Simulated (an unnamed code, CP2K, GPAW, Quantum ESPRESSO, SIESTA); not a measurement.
## ScBi (Fm-3m, 2 atoms in the cell) computed with different codes at matched settings

Self-consistent single point.

```xyz
2
Lattice="0.0000 3.0778 3.0778 3.0778 0.0000 3.0778 3.0778 3.0778 0.0000" Properties=species:S:1:pos:R:3 pbc="T T T"
Sc     3.0778     3.0778     3.0778
Bi     0.0000     0.0000     0.0000
```

All programs got the same cell, k-point mesh and kind of occupations (in the unnamed code's words: kpoints.mp_grid.grid = 8 8 8; scf.occupations.method = gaussian; scf.occupations.width = 0.2 eV); potentials, basis and cutoffs are each program's usual ones.

```csv
code,model,pressure (GPa),k-points,cutoff
Quantum ESPRESSO,"LDA (PW92), PseudoDojo standard norm-conserving (LDA) pseudopotentials",-7.32,29,80 Ry
CP2K,"LDA (Pade form), GPW, DZVP-MOLOPT-SR-GTH basis, GTH-PADE potentials (GTH_POTENTIALS)",-7.27,260,grid 600 Ry
unnamed code,"LDA (PW92), PAW files made with PBE",-7.27,29,420 eV
GPAW,"LDA (Perdew-Wang 92), GPAW PAW datasets LDA (gpaw-data 1.0.1)",-7.36,29,800 eV
SIESTA,"LDA PW92, numerical atomic orbitals DZP, PseudoDojo LDA standard norm-conserving potentials (rewritten from UPF to PSML)",-7.81,296,grid 400 Ry
```

The spread over the programs that give each value: pressure within 0.54 GPa.

The starting cell comes from a database of computed structures (which also holds hypothetical and non-ambient phases and stackings), without a prior relaxation at this level. Its lattice was rescaled by a random factor within 2.5 % of one. On the unnamed code's run: Spin-orbit coupling is off. In the base run, with a pressure of about -7 GPa the cell is away from its equilibrium volume at this level.

Why do the programs differ, and what cannot be compared?

Differences of this kind can come from the potentials, where these differ, and from what each basis and cutoff leave unconverged. The valence holds different numbers of electrons (Quantum ESPRESSO 26, CP2K 16, the unnamed code 26, GPAW 26, SIESTA 26). The zero of total energies and Fermi levels follows the potentials and each program's conventions, so they are not compared here. CP2K and SIESTA use small atom-centred bases, whose incompleteness enters pressures, forces and empty levels differently from a plane-wave cutoff. The unnamed code's pressure is given at a fixed set of plane waves, as the other plane-wave codes print theirs. The programs reduce the same mesh by symmetry to different extents, which changes the work and not the result.

Left out of this page: ABINIT (with a known weakness of the program); Elk and FLEUR (not drawn, or without a comparable value).

Keys are those of the unnamed code.
